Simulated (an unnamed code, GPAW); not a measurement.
A GPAW input for a self-consistent single point of VCu3S4 (P-43m, 8 atoms in the cell) (DFT LDA (Perdew-Wang 92), plane waves, GPAW PAW datasets LDA (gpaw-data 1.0.1)):

```python
from ase import Atoms
from ase.units import GPa
from gpaw import GPAW, PW, FermiDirac

atoms = Atoms(['V', 'Cu', 'Cu', 'Cu', 'S', 'S', 'S', 'S'],
              cell=[[5.369880, 0.000000, 0.000000],
                    [0.000000, 5.369880, 0.000000],
                    [0.000000, 0.000000, 5.369880]],
              scaled_positions=[[0.000000, 0.000000, 0.000000],
                                [0.000000, 0.500000, 0.000000],
                                [0.500000, 0.000000, 0.000000],
                                [0.000000, 0.000000, 0.500000],
                                [0.762920, 0.237080, 0.762920],
                                [0.237080, 0.237080, 0.237080],
                                [0.237080, 0.762920, 0.762920],
                                [0.762920, 0.762920, 0.237080]],
              pbc=True)

calc = GPAW(mode=PW(800),
            xc='LDA',
            kpts=(5, 5, 5),
            occupations=FermiDirac(0.05),
            nbands=-8,
            convergence={'bands': -6},
            symmetry={'symmorphic': False, 'tolerance': 0.0005},
            maxiter=150)

atoms.calc = calc

energy = atoms.get_potential_energy()
print('Energy (eV):', round(energy, 6))
forces = atoms.get_forces()
print('Forces (eV/Ang):')
print(forces.round(5))
stress = atoms.get_stress()
print('Stress (GPa, Voigt):', (stress / GPa).round(4))
```

Question: Give the unnamed-code input for the same structure, mesh, smearing and functional.

Answer: This is the input that was run; spellings and numerical settings could be chosen otherwise.

Unnamed-code input:
```yaml
crystal:
  lattice:
    - [5.36988000, 0.00000000, 0.00000000]
    - [0.00000000, 5.36988000, 0.00000000]
    - [0.00000000, 0.00000000, 5.36988000]
  atoms:
    - { symbol: V, position: [0.00000000, 0.00000000, 0.00000000] }
    - { symbol: Cu, position: [0.00000000, 0.50000000, 0.00000000] }
    - { symbol: Cu, position: [0.50000000, 0.00000000, 0.00000000] }
    - { symbol: Cu, position: [0.00000000, 0.00000000, 0.50000000] }
    - { symbol: S, position: [0.76292000, 0.23708000, 0.76292000] }
    - { symbol: S, position: [0.23708000, 0.23708000, 0.23708000] }
    - { symbol: S, position: [0.23708000, 0.76292000, 0.76292000] }
    - { symbol: S, position: [0.76292000, 0.76292000, 0.23708000] }
kpoints:
  mp_grid: { grid: [5, 5, 5] }
hamiltonian:
  xc: lda
  pseudopotentials: { paw: { folder: ./paw }, kind: paw }
scf:
  occupations: { method: fermi_dirac, width: 0.0037 Ry }
output:
  forces: true
  eigenvalues: true
  stress: true
```

Basis, cutoffs, solver keys and any potentials are the target program's own. This input uses DFT, LDA (PW92), plane waves, PAW files made with PBE. LDA parametrisations can differ slightly between programs. The width in Ry is rounded to four decimals.

The starting cell comes from a database of computed structures (which also holds hypothetical and non-ambient phases and stackings), without a prior relaxation at this level.
